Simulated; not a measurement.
Consider MgO in the rock salt structure (space group Fm-3m, No. 225).

```
MgO
1.0
    0.00000     2.12722     2.12722
    2.12722     0.00000     2.12722
    2.12722     2.12722     0.00000
O Mg
1 1
Direct
  0.00000   0.00000   0.00000
  0.50000   0.50000   0.50000
```

Cartesian axes are those of the cell as printed.

The values are results of PBE/PAW, spin-orbit coupling left out, earlier PAW set, not measurements.

Modification: tensor shear ε_xz = +1.38 % (engineering shear γ = 0.0276), atoms relaxed at fixed cell.

Question: Predict the stress tensor and what it implies for the stiffness.

Answer: Stress of the strained cell less that of the base (GPa, compression positive):
```
   0.09    0.00   -3.90
   0.00   -0.07    0.00
  -3.90    0.00    0.09
```

Then −Δσ/γ with γ = 2ε = 0.0276 gives secant stiffness values (nonlinear terms included at this strain): C55 ≈ 141 GPa.

Stability against distortions was not tested.
